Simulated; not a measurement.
Results of PBE-D4 (plane waves, PAW) for spinel ZnAl2O4.

The input as run:

Input:
```yaml
crystal:
  lattice:
    - [0.0, 4.1099438413, 4.1099438413]
    - [4.1099438413, 0.0, 4.1099438413]
    - [4.1099438413, 4.1099438413, 0.0]
  atoms:
    - { symbol: Al, position: [0.625, 0.125, 0.625] }
    - { symbol: Al, position: [0.125, 0.625, 0.625] }
    - { symbol: Al, position: [0.625, 0.625, 0.125] }
    - { symbol: Al, position: [0.625, 0.625, 0.625] }
    - { symbol: Zn, position: [0.0, 0.0, 0.0] }
    - { symbol: Zn, position: [0.25, 0.25, 0.25] }
    - { symbol: O, position: [0.3890578238, 0.8328265287, 0.3890578238] }
    - { symbol: O, position: [0.4171734713, 0.8609421762, 0.8609421762] }
    - { symbol: O, position: [0.3890578238, 0.3890578238, 0.8328265287] }
    - { symbol: O, position: [0.8609421762, 0.4171734713, 0.8609421762] }
    - { symbol: O, position: [0.3890578238, 0.3890578238, 0.3890578238] }
    - { symbol: O, position: [0.8609421762, 0.8609421762, 0.8609421762] }
    - { symbol: O, position: [0.8328265287, 0.3890578238, 0.3890578238] }
    - { symbol: O, position: [0.8609421762, 0.8609421762, 0.4171734713] }
basis:
  ecutwfc: 520
  ecutrho_ratio: 4
  xc_grid: 2
kpoints:
  mp_grid: { grid: [8, 8, 8] }
hamiltonian:
  xc: pbe
  dispersion: d4
  pseudopotentials: { kind: paw }
scf:
  occupations: { method: fermi_dirac, width: 0.01 }
output:
  forces: true
  stress: true
  eigenvalues: true
relax:
  f_tol: 0.004
  escape_saddle: false
  max_steps: 80
```

Output (set-up and result lines):

```
WARN output.stress: scf.convergence.dr2_threshold = 1.6e-8 eV (the default of a walk held to its f_tol) is looser than the 1.4e-9 eV advised for a printed …
Relaxation: its limit of steps is 80 (relax.max_steps)
Crystal: 14 atoms, lattice volume = 138.847 Å³
Basis set: ecut = 520 eV, 3719 PW (Γ), exchange–correlation on 90×90×90 points (8 copies of the dense FFT grid, shifted against one another)
Bands: 56, of which v1, the nominal top of the filled ones, is band 42 counted from 1 (41 counted from 0)
Symmetry: 48 space group operations
Space group: Fd-3m (ITA 227), of the structure as read, at distance tolerance 5.2e-5 Å
k-points: 29 of 512
Functional: x = pbe(κ = 0.804, μ = 0.2195149727645171), c = pbe(β = 0.06672455060314922)
SCF iter   1: F=—  HF=-13347.665198 eV  |F-HF|=—  |Δ(HF+E_count)|=         —  Δρ=1.39e-3  dr2=5.56e-4
SCF iter   2: F=—  HF=-13347.667013 eV  |F-HF|=—  |Δ(HF+E_count)|=   1.82e-3  Δρ=8.51e-4  dr2=4.30e-4
  ...
SCF 1 converged in 6 iterations: F = -13347.667501 eV  dr2 = 1.32e-7
Crystal: 14 atoms, lattice volume = 138.847 Å³
Initial density: handed on by an earlier stage of this run
  ...
SCF iter   2: F=-13347.671082 eV  HF=-13347.671082 eV  |F-HF|=5.46e-11  |Δ(HF+E_count)|=   1.60e-6  Δρ=2.26e-6  dr2=6.04e-9
SCF 4 converged in 2 iterations: F = -13347.671082 eV  dr2 = 6.04e-9
relax step   4: F+E_penalty+E_count = -13347.67108172 eV  Δ(F+E_penalty+E_count) = -9.140e-9 eV  max|allowed force component| = 5.266e-5 eV/Å  Δτ_max = 0.0000 Å  (2 SCF iters, accepted)
SCF converged after 2 iterations
Free energy (F): -13347.671082 eV
Internal energy: -13347.671082 eV  (E = F + TS)
E sigma→0 (E₀):  -13347.671082 eV
Fermi energy:    8.746115 eV
--- Forces (eV/Å), atoms counted from 1 ---
  atom   1  Al     0.00000000     0.00000000     0.00000000
  atom   2  Al     0.00000000    -0.00000000    -0.00000000
  atom   3  Al     0.00000000    -0.00000000     0.00000000
  atom   4  Al     0.00000000     0.00000000    -0.00000000
  atom   5  Zn     0.00000000    -0.00000000     0.00000000
  atom   6  Zn     0.00000000    -0.00000000     0.00000000
  atom   7  O     -0.00005266     0.00005266    -0.00005266
  atom   8  O     -0.00005266     0.00005266     0.00005266
  atom   9  O     -0.00005266    -0.00005266     0.00005266
  atom  10  O      0.00005266    -0.00005266     0.00005266
  atom  11  O      0.00005266     0.00005266     0.00005266
  atom  12  O     -0.00005266    -0.00005266    -0.00005266
  atom  13  O      0.00005266    -0.00005266    -0.00005266
  atom  14  O      0.00005266     0.00005266    -0.00005266
--- Stress (GPa, compression-positive) ---
       -7.114095       0.000000       0.000000
       -0.000000      -7.114095      -0.000000
        0.000000      -0.000000      -7.114095
  P = ⅓ Tr σ = -7.1141 GPa (-71.141 kbar)
```

The cell is one volume of an energy–volume scan, off the minimum.

Cost on a shared machine: about 100 core-seconds (a rough figure).

The program is a first-principles code.
